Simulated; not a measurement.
Starting geometry of a relaxation of a model of amorphous Si30N45Ta3, as a machine-learned potential (CHGNet) left it. It is a model cell: composition and starting density were chosen by hand, and all elements were melted together.

```xyz
78
Lattice="9.6053 0.0000 0.0000 0.0000 9.6053 0.0000 0.0000 0.0000 9.6053" Properties=species:S:1:pos:R:3 pbc="T T T"
Si     3.9858     8.7899     7.4836
Si     1.1264     9.5576     8.5068
Si     0.8832     8.9294     3.0156
Si     2.5601     4.1057     6.5633
Si     3.2666     9.2617     3.2191
Si     7.5178     1.9661     4.7476
Si     5.1455     6.9727     3.8845
Si     4.9229     3.5081     8.5739
Si     2.5498     6.7528     7.9280
Si     8.0723     4.6197     3.8109
Si     7.7066     4.6357     6.2364
Si     5.3555     1.8130     2.4249
Si     0.8004     2.1490     0.7951
Si     0.3305     6.9570     9.5719
Si     3.5153     1.1470     0.3815
Si     7.2621     5.7305     8.8322
Si     5.8297     9.3993     4.7807
Si     0.1772     2.4011     6.6023
Si     5.6457     4.9199     1.8436
Si     6.0988     0.9038     7.2556
Si     8.3900     7.3804     4.8540
Si     1.0993     9.1170     5.9419
Si     8.7998     0.2077     0.9602
Si     7.0928     2.4851     9.5965
Si     2.9387     6.6909     1.5921
Si     4.9805     5.7530     6.6257
Si     0.6984     4.7755     1.6839
Si     3.2553     3.6156     1.6597
Si     0.4484     4.4234     8.1635
Si     8.3225     9.4133     6.9380
N      8.7248     3.6434     7.2120
N      6.6003     5.5034     7.2490
N      4.8363     5.8459     5.0076
N      4.4940     8.5634     4.0764
N      8.6858     1.7643     0.1750
N      6.2223     1.2462     3.8131
N      4.1958     7.0728     7.5194
N      1.8651     1.0348     9.5138
N      7.4680     9.0361     1.6665
N      9.2807     1.9693     4.9817
N      1.9716     2.5834     2.0657
N      9.5513     8.6522     9.3710
N      0.6412     3.8361     0.2301
N      6.1430     1.4636     0.9574
N      1.5192     3.0295     7.3626
N      2.3626     3.6158     4.9432
N      3.7700     2.8978     0.0944
N      1.6850     5.5064     7.2098
N      0.2357     0.6953     7.1641
N      4.8183     3.5222     2.4618
N      6.8074     7.0112     0.2457
N      9.5276     6.3019     1.4890
N      1.7971     0.0405     4.4225
N      4.2983     9.5050     9.0335
N      6.7623     7.8804     4.3586
N      7.0872     9.3386     8.1356
N      2.3118     8.0981     2.4141
N      9.2519     7.8986     3.4830
N      7.2439     0.7247     5.9390
N      2.1494     8.5826     7.3284
N      4.1676     4.3140     7.2668
N      8.9918     5.8788     8.5647
N      4.6893     6.4489     2.1162
N      8.4741     5.7122     5.0959
N      2.3979     5.0978     1.9636
N      9.4928     4.0310     3.0373
N      9.2054     8.1879     6.1312
N      3.9263     0.8081     2.1127
N      0.3110     0.6895     2.1423
N      7.0223     5.4006     2.7043
N      2.1400     6.9177     9.5774
N      4.8256     0.1581     6.3702
N      6.1381     2.3802     8.0666
N      6.3602     4.2903     0.1460
N      7.1635     3.6155     4.9128
Ta     7.8572     7.1491     2.1518
Ta     6.1450     8.9337     0.2187
Ta     1.2100     2.6718     3.8595
```

Level of theory: PBE, scalar-relativistic without spin-orbit coupling (plane waves to 420 eV, PAW). Sampling: the zone centre alone; Fermi-Dirac width 0.02 eV; no spin polarisation. The cell may change its shape at fixed volume.

Cut-offs for bonds: Si-Si 2.60 Å, Si-N 2.18 Å, Si-Ta 2.78 Å, N-N 1.70 Å, N-Ta 2.65 Å, Ta-Ta 3.12 Å. Two cations that share two anions don't count as bonded, nor two that share one unless they lie closer than Si-Si 2.38 Å, Si-Ta 2.71 Å, Ta-Ta 3.04 Å.

Question: What does the relaxation do?

Answer: The energy falls by 16 meV/atom in 13 steps, and the largest force component goes from 1.38 to 0.027 eV/Å. The calculation finished and met its thresholds. Stress components of up to 3.4 GPa stay. Mean coordination at one set of cut-offs (metal atoms count anions alone where O, N, F or Cl are present): Si 4.10 to 4.07, N 3.07 to 3.07, Ta 5.00 to 5.33. A later run seeded with moments lost them.

Question: Which 6 atoms move most, and how (Å, apart from the cell's own change and a common shift)?

Answer: 
| atom | dx | dy | dz |
|---|---|---|---|
| Si13 | 0.07 | 0.29 | -0.35 |
| N69 | 0.01 | -0.10 | 0.33 |
| N46 | -0.10 | -0.29 | -0.06 |
| N43 | -0.02 | 0.24 | -0.14 |
| Ta78 | -0.12 | -0.19 | -0.15 |
| Si23 | 0.14 | 0.10 | 0.18 |
